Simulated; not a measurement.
Starting geometry of a relaxation of a model of amorphous Hf10Al10O35, as a machine-learned potential (CHGNet) left it. It is a model cell: composition and starting density were chosen by hand, and all elements were melted together.

```
CELL_PARAMETERS angstrom
      8.74282     0.00000     0.00000
      0.00000     8.74282     0.00000
      0.00000     0.00000     8.74282
ATOMIC_POSITIONS crystal
  Hf 0.26979 0.61760 0.01652
  Hf 0.74345 0.55445 0.52565
  Hf 0.34893 0.17721 0.88531
  Hf 0.14013 0.97190 0.12099
  Hf 0.56063 0.39900 0.21506
  Hf 0.68902 0.33541 0.81517
  Hf 0.90503 0.80880 0.84882
  Hf 0.90412 0.65982 0.20489
  Hf 0.69389 0.03979 0.04766
  Hf 0.97766 0.17522 0.70281
  Al 0.32113 0.65781 0.37430
  Al 0.34887 0.79816 0.65946
  Al 0.06806 0.33021 0.02357
  Al 0.61366 0.88053 0.40166
  Al 0.43808 0.13135 0.56017
  Al 0.06813 0.53537 0.57949
  Al 0.74317 0.21370 0.43413
  Al 0.94321 0.91347 0.47950
  Al 0.20091 0.29223 0.36472
  Al 0.59495 0.67588 0.90772
  O  0.21750 0.67070 0.55277
  O  0.63931 0.55392 0.74267
  O  0.38988 0.70651 0.83284
  O  0.59912 0.37319 0.44457
  O  0.11127 0.79081 0.96158
  O  0.77587 0.79582 0.48922
  O  0.06230 0.52195 0.11473
  O  0.25699 0.38822 0.94623
  O  0.61344 0.06133 0.48914
  O  0.01465 0.85383 0.29906
  O  0.91921 0.11260 0.46854
  O  0.13136 0.34084 0.56296
  O  0.00795 0.93474 0.67266
  O  0.81662 0.33930 0.60666
  O  0.93572 0.62618 0.70108
  O  0.32909 0.45935 0.31065
  O  0.72451 0.22279 0.22573
  O  0.64191 0.89577 0.20781
  O  0.32268 0.14283 0.40201
  O  0.10708 0.21419 0.19412
  O  0.95331 0.54683 0.41187
  O  0.48394 0.26042 0.71075
  O  0.77429 0.11673 0.79641
  O  0.35380 0.02522 0.05057
  O  0.46687 0.76403 0.48093
  O  0.50012 0.56487 0.05534
  O  0.35245 0.99774 0.69514
  O  0.91049 0.97508 0.03926
  O  0.79983 0.65534 0.99943
  O  0.27846 0.75647 0.20593
  O  0.55911 0.25215 0.00016
  O  0.90957 0.34443 0.89736
  O  0.69960 0.57388 0.28207
  O  0.66467 0.86677 0.87903
  O  0.11836 0.13996 0.89402
```

All values below come from PBE, scalar-relativistic without spin-orbit coupling (plane waves to 420 eV, PAW). Sampling: one k-point at (1/4, 1/4, 1/4); Fermi-Dirac width 0.02 eV; no spin polarisation. The cell may change its volume, not its shape.

Bonds are counted up to Hf-Hf 3.34 Å, Hf-Al 3.00 Å, Hf-O 2.56 Å, Al-Al 2.66 Å, Al-O 2.24 Å, O-O 1.58 Å. Two cations that share two anions don't count as bonded, nor two that share one unless they lie closer than Hf-Hf 3.25 Å, Hf-Al 2.92 Å, Al-Al 2.59 Å.

**Question.** What does the relaxation do?

**Answer.** The energy falls by 3 meV/atom in 8 steps, and the largest force component goes from 0.45 to 0.016 eV/Å. The calculation finished and met its thresholds. The volume changes by -0.1 %, to 667.7 Å³ (the energy change holds a step of up to some meV/atom where a fresh plane-wave basis is taken at the new cell). Stress components of up to 3.8 GPa stay. Mean coordination at one set of cut-offs (metal atoms count anions alone where O, N, F or Cl are present): Hf 6.20 to 6.20, Al 4.30 to 4.30, O 3.00 to 3.00.

**Question.** How do the atoms move (Å, apart from the cell's own change and a common shift)?

**Answer.** 
```
atom     dx     dy     dz
----  -----  -----  -----
O39    0.13   0.13  -0.10
O47   -0.04   0.06  -0.10
O38    0.08  -0.09   0.01
O49   -0.04  -0.10  -0.02
O43   -0.03   0.04   0.09
O50    0.07   0.07  -0.01
Al15   0.05   0.08  -0.03
Hf6    0.02   0.07   0.07
O36   -0.04   0.07  -0.05
O21   -0.04   0.08  -0.03
O52    0.06   0.06  -0.03
Hf8   -0.07   0.03   0.01
O48   -0.01  -0.07   0.01
O44    0.06  -0.01  -0.03
Hf5   -0.05  -0.04   0.02
Hf7   -0.02  -0.07  -0.01
O22   -0.03   0.05  -0.03
O26    0.04  -0.04  -0.03
O41   -0.01  -0.05  -0.03
O24   -0.04  -0.05   0.01
Hf10  -0.04   0.00   0.04
O46    0.01  -0.05  -0.03
O30    0.06   0.00   0.01
Al11   0.00   0.06  -0.01
Hf1    0.00  -0.02   0.05
O53   -0.05  -0.02   0.00
O23   -0.03   0.04   0.02
O37   -0.02  -0.04   0.02
O45    0.03  -0.03   0.03
O35    0.01  -0.05  -0.02
O42    0.03   0.03   0.01
O33   -0.03  -0.01   0.03
O27   -0.02   0.02   0.03
Al20  -0.04   0.02   0.00
Hf4    0.03  -0.01  -0.03
Hf2   -0.04  -0.02  -0.01
Hf3    0.00  -0.01  -0.04
O25   -0.01  -0.04   0.00
O34   -0.03  -0.02   0.01
O29    0.03  -0.02   0.02
O28   -0.01  -0.01   0.04
Al16   0.01   0.01  -0.04
O55    0.00  -0.03   0.02
Al19  -0.02   0.03   0.00
Al13   0.00   0.01   0.03
Hf9   -0.02  -0.02   0.01
Al12  -0.01   0.03   0.01
Al14   0.03  -0.01   0.01
Al18   0.03  -0.01   0.01
O31    0.03   0.00   0.01
Al17   0.02  -0.02   0.00
O40   -0.02   0.00   0.02
O51    0.00   0.02   0.02
O32    0.01   0.01   0.01
O54   -0.01  -0.01  -0.01
```
